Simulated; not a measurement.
Band offsets of ZnS less AlAs at a (110) junction, both in the zinc blende type on the lattice of AlAs, plain interfaces, from a 7/7 superlattice relaxed at PBE. Every level ran on that geometry; hybrids on coarser meshes.

Values marked by level come from PBE (plane waves to 420 eV, PAW); HSE06 (plane waves to 420 eV, PAW). Geometries and values that name no level are of the first. Spin–orbit coupling is left out; PBE gaps are too small against experiment. Its k-point mesh 6×4×1, Fermi–Dirac width 0.01 eV. HSE06 ran on meshes of its own (5×4×5, 4×3×1); its edges and gaps are taken over the mesh and over extra points off it, mostly where PBE has its edges.

```json
[
 {"level": "PBE", "valence offset (eV)": "-0.77", "conduction offset (eV)": "-0.88", "alignment": "type II"},
 {"level": "HSE06 edges, PBE line-up", "valence offset (eV)": "___", "conduction offset (eV)": "___", "alignment": "___"},
 {"level": "HSE06", "valence offset (eV)": "___", "conduction offset (eV)": "___", "alignment": "–"}
]
```

Problem. Complete the blanks.

Solution. 
- HSE06 edges, PBE line-up, valence offset (eV): -1.03
- HSE06 edges, PBE line-up, conduction offset (eV): -0.62
- HSE06 edges, PBE line-up, alignment: type II
- HSE06, valence offset (eV): -1.07
- HSE06, conduction offset (eV): -0.67

Against the last row, PBE's valence offset differs by +0.30 eV and its conduction offset by -0.21 eV (PBE less that row).
